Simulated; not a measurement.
Consider the following.

```xyz
8
Lattice="3.8760 0.0000 0.0000 0.0000 10.9574 0.0000 0.0000 0.0000 4.4314" Properties=species:S:1:pos:R:3 pbc="T T T"
Ge     2.9070     1.3494     0.5058
Ge     0.9690     9.6081     3.9256
Ge     0.9690     4.1294     2.7215
Ge     2.9070     6.8281     1.7099
Se     2.9070     9.3641     2.2075
Se     0.9690     1.5933     2.2239
Se     0.9690     7.0720    -0.0082
Se     2.9070     3.8854     4.4396
```

The cell was relaxed by PBE-D3(BJ).

Transport runs along the normal of the first two printed cell vectors.

The gap is the functional's own. No spin-orbit coupling. Mid-gap values are those at the computed energy nearest the middle.

**Question.** Compute, with r2SCAN, the band gap and the smallest decay constant κ at mid-gap.

**Answer.** Gap 0.98 eV on a 8×4×8 mesh; κ = 0.122 1/Å, at the zone centre.
